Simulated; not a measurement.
**Amorphous carbon (C₁₂₈)**

The cell was made by melting and quenching with the CHGNet potential and then relaxed with DFT. The hot cell started wider than the set density and was brought back towards it in steps. It is the lowest in DFT energy of 4 quenches. It is a model cell: composition and starting density were chosen by hand, and all elements were melted together. The geometry includes D3(BJ) dispersion. It was annealed in between by ab initio MD, 121 steps of 1.0 fs from 2475 K.

Level of theory: PBE-D3(BJ), scalar-relativistic without spin-orbit coupling (plane waves to 420 eV, PAW). Geometry, pressure, stress and energy are those of the PBE run. Its sampling: a 2×2×2 Γ-centred mesh; Fermi-Dirac width 0.01 eV; collinear spin, started from moments on atoms (at the end a net moment of 0.5 μB, with unpaired spins of both signs, a broken-symmetry state; no other order was tried). In the spin-polarised cell the level spacing at the Fermi energy can part levels of unlike spin. The levels at the Fermi energy are partly filled. A closed spacing in one fast-quenched cell at PBE doesn't show the material to be a metal.

* **Number of atoms in the cell**: 128
* **Density (volume relaxed, with D3(BJ))**: 2.28 g/cm³
* **Volume per atom**: 8.74 Å³
* **Pressure on a 2×2×2 Γ-centred mesh**: -0.01 GPa
* **Largest force and stress component on that mesh (the relaxation ran on one k-point at (1/4, 1/4, 1/4))**: 0.18 eV/Å and 0.2 GPa
* **Energy relative to graphite (lowest mix at this level among the phases computed, not always the ambient ones)**: 0.575 eV/atom
* **Level spacing at the Fermi energy on a 2×2×2 Γ-centred mesh (PBE)**: within the smearing (under twice its width)
* **Net moment**: 0.55 μB (unpaired spins of both signs, a broken-symmetry state)

Cut-offs for bonds: C-C 1.78 Å.

| Item | Result |
|---|---|
| Mean coordination of C | 3.08 (1 with 2, 116 with 3, 11 with 4) |
| Mean C-C bond | 1.455 Å (spread 0.062 Å, 197 counted) |
| Bond angle at C | mean 117.8°, spread 11.7° |

Its density started from a set value of 2.80 g/cm³. Cooling (nominally 430 K/ps over its main leg) ran many orders faster than in experiment, which tends to leave more defects and strain. A cell of this size samples the disorder only roughly. Volume and shape were free in the relaxation. On a 2×2×2 Γ-centred mesh force components of up to 0.18 eV/Å stay, since the relaxation ran on one k-point at (1/4, 1/4, 1/4).
